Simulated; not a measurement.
```xyz
4
Lattice="3.9071 0.0000 0.0000 0.0000 3.9525 0.0000 0.0000 0.0000 3.9525" Properties=species:S:1:pos:R:3 pbc="T T T"
Sc     0.0000     0.0000     0.0000
Pt     1.9535     1.9763     0.0000
Pt     0.0000     1.9763     1.9763
Pt     1.9535     0.0000     1.9763
```

A single point on ScPt3 with a change (uniaxial strain ε_xx = −1.15 %), its geometry taken from PBEsol without spin-orbit coupling. The other cell strains were held at zero.

All numbers come from PBEsol/PAW, spin-orbit coupling included. Settings: 15×15×15 k-points, 0.1 eV Fermi–Dirac smearing.

Question: Predict the band gap and pressure.

Answer: 
```json
{
  "band_gap": "zero",
  "pressure": "2.2 GPa"
}
```

Spin-orbit coupling itself shifts the pressure, as the cell was not relaxed again with it. Whether these cells are dynamically stable was not tested. The cell was made from ScPt$_{3}$ in the Cu3Au type structure (space group Pm-3m, No. 221) by this change: uniaxial strain ε_xx = −1.15 %.
